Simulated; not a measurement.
An input for TaS2 alone, frozen as in the stack (TaS2 trigonal-prismatic (1H)):

Input:
```yaml
crystal:
  lattice:
    - [3.312845022, 0.0, 0.0]
    - [-1.656422511, 2.869007948, 0.0]
    - [0.0, 0.0, 27.38]
  atoms:
    - { symbol: S, position: [0.666666667, 0.333333333, 0.561158687] }
    - { symbol: Ta, position: [0.333333333, 0.666666667, 0.618112075] }
    - { symbol: S, position: [0.666666667, 0.333333333, 0.675498427] }
  symmetry: { detect: true }
basis:
  ecutwfc: 500
  ecutrho_ratio: 4
  xc_grid: 4
kpoints:
  mp_grid: { grid: [15, 15, 1] }
hamiltonian:
  xc: r2scan
  dispersion: none
  pseudopotentials: { kind: paw }
scf:
  n_extra_bands: 13
  occupations: { method: fermi_dirac, width: 0.05 }
  convergence: { dr2_threshold: 0.000000001 }
output:
  eigenvalues: true
efield:
  axis: 3
  dipole_correction: true
```

Computed with r2SCAN (plane waves to 500 eV, PAW). No spin–orbit coupling; the runs are not spin-polarised. Its k-point mesh 15×15×1, Fermi–Dirac width 0.05 eV. A dipole correction is on.

Problem. Write the closing report of this run, without the band table and long remarks, to eight decimals at most.

Solution. 
```
SCF converged after 11 iterations
an eigenvalue changed by more than its tolerance at an iteration that met the thresholds in force, so the SCF went on 2 times, its first undamped step at …
Free energy (F): -11759.481903 eV
Harris-Foulkes:  -11759.481903 eV  (|F-HF|=9.09e-11)
Internal energy: -11759.463584 eV  (E = F + TS)
E sigma→0 (E₀):  -11759.472744 eV
Entropy (-TS):   -0.018319 eV (-6.106 meV/atom)
Fermi energy:    -2.569758 eV
Dipole field:    D = -0.001100 V/Å  (p = -0.001582 e·Å, saw-weighted, corrected)
Work function:   Φ+ = 6.0605 eV   Φ− = 6.0304 eV
Levels:          The Fermi level and band energies are counted from a zero that moves with the ramp; work functions are not
--- Per-component energies (eV) ---
  E_band       = -512.131973
  E_kinetic    = 581.005354
  E_local      = -20450.583449  (includes V_loc(G=0)·N_el)
  E_nonlocal   = 70.903765
  E_hartree    = 9904.350167
  E_xc         = -388.348360
  E_vxc        = -411.622937  (∫ρ·V_xc dr)
  E_paw        = -9641.922946  (= ΣΔE_a)
  E_vpaw       = -130.699546  (= ΣTr[D̂ρ^β])
  E_aug_tail   = 0.000087  (compensation charges beyond the density's cutoff)
  E_vtau       = 20.163846  (kinetic-family band-sum trace: ∫τ·v_τ [+ j·A + Jᵃ·Aᵃ] dr)
  E_efield     = 0.000001  (sawtooth field / dipole correction)
  E_vefield    = -0.000083  (∫n·V_field dr)
  E_ewald      = 8166.107609
  E_core_change = -0.975814  (= ΣΔE_core)
  E_smearing   = -0.018319  (= −TS)
  E_closure    = 0.000000  (closes the sum)
  Σ components = -11759.481903   (vs F -11759.481903, Δ=0.00e0)
```

Cost: very roughly 25 core-seconds.
